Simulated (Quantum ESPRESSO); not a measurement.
**Short convergence ladders for Al3Sc (P4mm, 4 atoms in the cell)**

```
CELL_PARAMETERS angstrom
      4.08770     0.00000     0.00000
      0.00000     4.08770     0.00000
      0.00000     0.00000     4.08770
ATOMIC_POSITIONS crystal
  Sc 0.00000 0.00000 0.01223
  Al 0.00000 0.50000 0.50000
  Al 0.50000 0.00000 0.50000
  Al 0.50000 0.50000 0.00000
```

Base method: PBE, GBRV 1.5 ultrasoft (PBE) pseudopotentials (plane waves; Quantum ESPRESSO).

Base settings: ecutwfc = 50 Ry; ecutrho = 400 Ry; occupations = smearing; smearing = fd; degauss = 0.0073499 Ry; potentials = {Sc: sc_pbe_v1.uspp.F.UPF, Al: al_pbe_v1.uspp.F.UPF}; K_POINTS = automatic 3 3 3 0 0 0; conv_thr = 1e-10 Ry; mixing_beta = 0.7.

The count of work is k-points × plane waves × bands × iterations; it is no time. Core times come from one kind of shared machine, to one figure; runs under 30 s give none.

**The cutoff for other potential files**

Level: DFT, PBE, plane waves, SSSP 1.1.2 efficiency (PBE) pseudopotentials.

In this ladder: pseudopotentials = {Sc: Sc_ONCV_PBE-1.0.oncvpsp.upf, Al: Al.pbe-n-kjpaw_psl.1.0.0.UPF}. Moved along: ecutrho.

The second cell is the first with its lattice scaled by 0.98.

The mesh stays at the base's, so the ladder's end is converged at best in this setting alone.

Only quantities that move along the ladder and can be compared are tabulated.

| ecutwfc | free energy less the last step's (meV/atom) | energy of the compressed cell less the first (meV/atom) | pressure (GPa) | count of work / last | core time / last (rough) |
|---|---|---|---|---|---|
| 27 Ry | 78.65 | 28.19 | -3.00 | 0.12 | – |
| 33 Ry | 10.72 | 26.24 | 0.40 | 0.14 | – |
| 42 Ry | 0.73 | 26.71 | 1.25 | 0.26 | 0.4 |
| 51 Ry | 0.53 | 26.69 | 1.26 | 0.33 | 0.3 |
| 60 Ry | 0.44 | 26.70 | 1.26 | 0.29 | 0.3 |
| 72 Ry | 0.24 | 26.68 | 1.26 | 0.59 | 0.6 |
| 90 Ry | 0.03 | 26.67 | 1.26 | 0.71 | 0.7 |
| 120 Ry | 0.00 | 26.67 | 1.26 | 1.0 | 1 |

Coarsest ecutwfc that holds the energy of the compressed cell less the first within 0.5 meV/atom of the last step, with all finer ones: 33 Ry, at 0.14 of the last step's count of work; the step before is off by 1.5 meV/atom.

Coarsest ecutwfc that holds the pressure within 0.2 GPa of the last step, with all finer ones: 42 Ry, at 0.26 of the last step's count of work and about 0.4 of the last step's time; the step before is off by 0.87 GPa.

Coarsest ecutwfc that holds the free energy within 1 meV/atom of the last step, with all finer ones: 42 Ry, at 0.26 of the last step's count of work and about 0.4 of the last step's time; the step before is off by 11 meV/atom.

The energy difference between the two cells stays within 1 meV/atom of the last step's from 33 Ry on, the total only from 42 Ry on: much of the error is common to both cells and cancels.

At the lowest cutoff the pressure lies 4.3 GPa under the last step's, the usual sign of Pulay stress in an incomplete plane-wave basis.

**The density cutoff**

The mesh stays at the base's, so the ladder's end is converged at best in this setting alone.

Only quantities that move along the ladder and can be compared are tabulated.

| ecutrho | free energy less the last step's (meV/atom) | pressure (GPa) |
|---|---|---|
| 100 Ry | -1.52 | 1.27 |
| 150 Ry | -0.23 | 1.14 |
| 200 Ry | -0.05 | 1.13 |
| 250 Ry | 0.00 | 1.13 |
| 300 Ry | 0.00 | 1.13 |
| 400 Ry | 0.00 | 1.13 |
| 500 Ry | 0.00 | 1.13 |
| 600 Ry | 0.00 | 1.13 |
| 800 Ry | 0.00 | 1.13 |

Coarsest ecutrho that holds the pressure within 0.1 GPa of the last step, with all finer ones: 150 Ry; the step before is off by 0.15 GPa.

Coarsest ecutrho that holds the free energy within 0.5 meV/atom of the last step, with all finer ones: 150 Ry; the step before is off by 1.5 meV/atom.

On the base run: the starting cell has typed, rounded lattice constants, without a prior relaxation at this level. Its lattice was rescaled by up to half a per cent. One atom was moved a little off its site on purpose. Without a gap this mesh is coarse (it stands for a supercell whose shortest vector is 12 Å).
